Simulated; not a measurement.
# GaN: energy against strain

GaN (wurtzite, P6_3mc, 11.758 Å³/atom at rest, c along z) under a strain ε along a direction in the basal plane (axis x), the other axes held. PBE in a plane-wave DFT program (PAW, default set), 420 eV, 12×12×6 Γ-centred mesh, Fermi-Dirac smearing 0.05 eV; ions are relaxed within the symmetry of each cell.

Here s stands for strain and y for E less E0.

```csv
strain (%),E less E0 (meV/atom)
-1.20,1.76
-0.60,0.45
0.00,0.00
0.60,0.43
1.20,1.69
3.00,?
```

Question: Using a parabola, estimate the missing y at s = 3.00 from the other rows, showing the fit.

Answer: Least squares gives y = 0.006 - 0.0267·s + 1.1944·s². Residuals (row less fit): 0.002, -0.002, -0.006, 0.010, -0.004; standard error 0.009 (degrees of freedom: 2). Twice the quadratic coefficient over the volume, 2 × 1.1944 meV × 10⁴ × 0.1602 / 11.758 Å³, is the elastic constant C11 = 326 ± 1.8 GPa. At the withheld row, y = 0.006 - 0.0267 × 3.0 + 1.1944 × 3.0² = 10.675 meV/atom. The calculation gives 10.19 meV/atom, 0.485 meV/atom below the prediction (4.8 % of the range of y in the table). The row lies outside the fitted rows, so this is an extrapolation. From the scatter of the fitted rows alone, a prediction at this place has a standard error of 0.058 meV/atom, so the miss is 8.4 times that.

One order more, fitted to all 11 runs of the series, follows each within 0.01, so the miss is the next term of a smooth law. Rows are the converged runs of the series near zero and its far end; series whose fitted rows scatter by over a few per cent of the range, as at a crossing or softening among them, aren't shown in this form. Most that stay on the fit to the last digits aren't either.
